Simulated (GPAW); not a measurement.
Band structure of Cl (P1, 4 atoms in the cell).

```
Cl
1.0
    2.24000    -3.12000     0.00000
    2.24000     3.12000     0.00000
    0.00000     0.00000     8.26000
Cl
4
Direct
  0.87731   0.88016   0.89943
  0.62048   0.61789   0.39772
  0.38146   0.37820   0.60284
  0.12075   0.12376   0.10000
```

Method: PBE, GPAW PAW datasets PBE (gpaw-data 1.0.1) (plane waves; GPAW 25.7.0).

Settings: mode = pw; ecut = 550 eV; xc = PBE; kpts = 7 7 3; mesh shift (steps) = 0 0 0; occupations.name = fermi-dirac; occupations.width = 0.02 eV; nbands = -4; convergence.forces = 0.001 eV/Å; convergence.bands = -2; symmetry.symmorphic = false; symmetry.tolerance = 0.0005; maxiter = 150; bandpath_npoints = 40.

The starting cell has typed, rounded lattice constants, without a prior relaxation at this level. Its atoms were displaced at random from the sites of space group no. 64.

Problem. Predict the gap along the standard path and the places of the band edges.

Solution. The gap along the path is 2.54 eV, from R to Γ; the smallest direct gap on it is 2.56 eV.

Levels in eV from the top of the valence band on the SCF mesh, bands 11 to 18:
```
point     11     12     13     14    15    16    17    18
-----  -----  -----  -----  -----  ----  ----  ----  ----
Γ      -0.66  -0.30  -0.09   0.00  2.56  3.26  6.88  7.30
X      -0.89  -0.69  -0.20  -0.02  2.73  2.99  8.53  9.11
S      -0.57  -0.53  -0.13  -0.11  2.94  3.10  8.24  8.27
R      -0.46  -0.43  -0.01   0.01  2.81  2.98  8.46  8.50
A      -0.46  -0.42  -0.41  -0.38  2.76  2.92  9.11  9.17
Z      -0.57  -0.56  -0.05  -0.05  2.75  2.91  7.38  7.38
Y      -1.02  -0.88  -0.28  -0.03  2.66  2.96  8.36  8.59
X1     -0.89  -0.69  -0.20  -0.02  2.73  2.99  8.53  9.11
A1     -0.46  -0.42  -0.41  -0.38  2.76  2.92  9.11  9.17
T      -0.66  -0.65  -0.52  -0.48  2.67  2.83  8.78  8.84
```
